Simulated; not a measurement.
```yaml
crystal:
  lattice:
    - [21.00000, 0.00000, 0.00000]
    - [0.00000, 21.00000, 0.00000]
    - [0.00000, 0.00000, 3.21485]
  atoms:
    - { symbol: Nb, position: [0.27310, 0.42024, 0.50000] }
    - { symbol: Nb, position: [0.27310, 0.57976, 0.50000] }
    - { symbol: Nb, position: [0.34223, 0.34223, 0.00000] }
    - { symbol: Nb, position: [0.34233, 0.50000, 0.00000] }
    - { symbol: Nb, position: [0.34223, 0.65777, 0.00000] }
    - { symbol: Nb, position: [0.42024, 0.27310, 0.50000] }
    - { symbol: Nb, position: [0.42141, 0.42141, 0.50000] }
    - { symbol: Nb, position: [0.42141, 0.57859, 0.50000] }
    - { symbol: Nb, position: [0.42024, 0.72690, 0.50000] }
    - { symbol: Nb, position: [0.50000, 0.34233, 0.00000] }
    - { symbol: Nb, position: [0.50000, 0.50000, 0.00000] }
    - { symbol: Nb, position: [0.50000, 0.65767, 0.00000] }
    - { symbol: Nb, position: [0.57976, 0.27310, 0.50000] }
    - { symbol: Nb, position: [0.57859, 0.42141, 0.50000] }
    - { symbol: Nb, position: [0.57859, 0.57859, 0.50000] }
    - { symbol: Nb, position: [0.57976, 0.72690, 0.50000] }
    - { symbol: Nb, position: [0.65777, 0.34223, 0.00000] }
    - { symbol: Nb, position: [0.65767, 0.50000, 0.00000] }
    - { symbol: Nb, position: [0.65777, 0.65777, 0.00000] }
    - { symbol: Nb, position: [0.72690, 0.42024, 0.50000] }
    - { symbol: Nb, position: [0.72690, 0.57976, 0.50000] }
```

These are PBE (plane waves to 420 eV, PAW) values and carry that method's errors. Mesh 1×1×20. No spin polarisation, so a magnetic state wasn't tested. One-dimensional cell, images about 11 Å apart. A model structure. Symmetry and one short period hold its shape; lower forms weren't sought. Values not marked SOC lack spin–orbit coupling. Buckling under compression is shut out by symmetry and the short period.

Say what this body is, and give its properties.

Bare Nb wire along [100], 21 atoms a period. An idealised model, cut from the bulk lattice.
```
Property                                                        Value
-----------------------------------------------  --------------------
largest distance between nuclei across the axis               10.10 Å
energy over the bulk Nb                                 +871 meV/atom
PBE gap                                          none (under 0.01 eV)
work function (PBE)                                           3.83 eV
axial stiffness dF/dε                                          138 nN
```
